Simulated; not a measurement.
The parent structure is ZnSiP₂ in the chalcopyrite structure (space group I-42d, No. 122; a = 5.4187 Å, c = 10.5394 Å). Axes: x, y, z lie along a, b, c of the conventional cell.

Modification: uniaxial strain ε_xx = −0.64 %, all other strain components held at zero; the atoms relax in the strained cell.

Levels (PAW): PBE (420 eV, no spin-orbit coupling); r2SCAN (500 eV, without spin-orbit coupling); HSE06 (420 eV, no spin-orbit coupling); PBE+SOC (420 eV, spin-orbit coupling included).

One geometry, relaxed with PBE, under each level:

The valence-band top lists the three highest levels at Γ (Kramers pairs under SOC), from the VBM.

| level | band gap | lowest conduction level above the VBM at special points | valence-band top at Γ | electron mass | hole mass | pressure |
|---|---|---|---|---|---|---|
| PBE | 1.36 eV | Γ 1.36 eV; X 1.53 eV; F₂ 1.65 eV; Σ₀ 1.65 eV | 0.00, -0.10, -0.14 eV | 1.4 mₑ along z, 0.26 mₑ across (at Γ) | 0.16 mₑ along z, 0.40 mₑ across (at Γ) | 0.54 GPa |
| r2SCAN | 1.61 eV | Γ 1.61 eV; X 1.78 eV; F₂ 1.90 eV; Σ₀ 1.90 eV | – | – | – | -1.45 GPa |
| HSE06 | 2.04 eV | Γ 2.04 eV; X 2.21 eV; F₂ 2.39 eV | – | – | – | – |
| PBE+SOC | 1.36 eV | Γ 1.36 eV; X 1.52 eV; F₂ 1.65 eV; Σ₀ 1.65 eV | 0.00, -0.09, -0.15 eV | 1.4 mₑ along z, 0.26 mₑ across (at Γ) | 0.16 mₑ along z, 0.39 mₑ across (at Γ) | 0.54 GPa |

Single points use the geometry relaxed with PBE. Their cutoffs differ, which shifts pressures a little. The spin-orbit shifts are approximate. Masses are band curvatures over ±0.01 Å⁻¹ around the edge. Whether these cells are dynamically stable was not tested. Labels are those of the standard path for the cell's own space group.
